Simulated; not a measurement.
The parent structure is Cu in the fcc (Cu type) structure (space group Fm-3m, No. 225; a = 3.577 Å).

The other end (x = 1) is Ni in the fcc (Cu type) structure (space group Fm-3m, No. 225; ferromagnetic): 10.52 Å³/atom, gap zero.

Level of theory: DFT with r2SCAN, PAW potentials and a 500 eV plane-wave cutoff, no spin-orbit coupling.

Before the change:

```
Quantity                        Result
-----------------------------  -------
Largest site moment            0.00 μB
Shortest interatomic distance  2.529 Å
```

One thing is altered: Ni replaces 75.0 % of the Cu, ordered in a cell of 4 atoms (starting symmetry Pmmm) and fully relaxed.

Starting cell:

```xyz
4
Lattice="0.0000 -1.7517 -1.7517 -3.5033 0.0000 0.0000 0.0000 3.5033 -3.5033" Properties=species:S:1:pos:R:3 pbc="T T T"
Cu     0.0000     0.0000     0.0000
Ni    -1.7517     1.7517    -3.5033
Ni     0.0000     1.7517    -1.7517
Ni    -1.7517     0.0000    -1.7517
```

Estimate the effect on the mixing energy, largest site moment and shortest interatomic distance.

The mixing energy amounts to +0.04 eV/atom (to 0.01 eV only: unlike meshes or grids); the largest site moment goes from zero to 0.76 μB; the shortest interatomic distance drops by 0.094 Å, from 2.529 Å to 2.435 Å.

Other magnetic orders, which the real material may have, were not ruled out. These are small ordered cells, not random alloys; other orderings at the same x differ. Whether these cells are dynamically stable was not tested. Spin-polarised in the final run: CuNi3 and Ni; the other runs are not.
